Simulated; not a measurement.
Take SrZrO3 (space group P4mm, No. 99; a = 4.111 Å, c = 4.192 Å; a cell from a computed database, its experimental status unchecked) as the base.

The values are results of PBEsol (plane waves to 420 eV, PAW, no spin-orbit coupling), not measurements.

Before the change:

- c/a ratio: 1.020
- Lattice parameter a: 4.111 Å
- Smallest direct gap: 3.64 eV
- Width of the top valence band: 0.84 eV

One thing is altered: full substitution O → Se; the structure is relaxed again.

Tabulated Pauling electronegativity and covalent radius: O 3.44, 0.66 Å; Se 2.55, 1.20 Å.

**Question.** How does this affect the c/a ratio, lattice parameter a, smallest direct gap and width of the top valence band?

**Answer.** The c/a ratio rises by 0.0106 (1.020 → 1.030); the lattice parameter a increases by 1.060 Å, from 4.111 Å to 5.171 Å; the smallest direct gap shrinks by 2.81 eV (3.64 eV → 0.83 eV); the width of the top valence band rises by 0.47 eV, from 0.84 eV to 1.31 eV.

Whether these cells are dynamically stable was not tested. As relaxed here, SrZrSe3 is a hypothetical phase, not in the database extracts checked.

The program is an electronic-structure code.
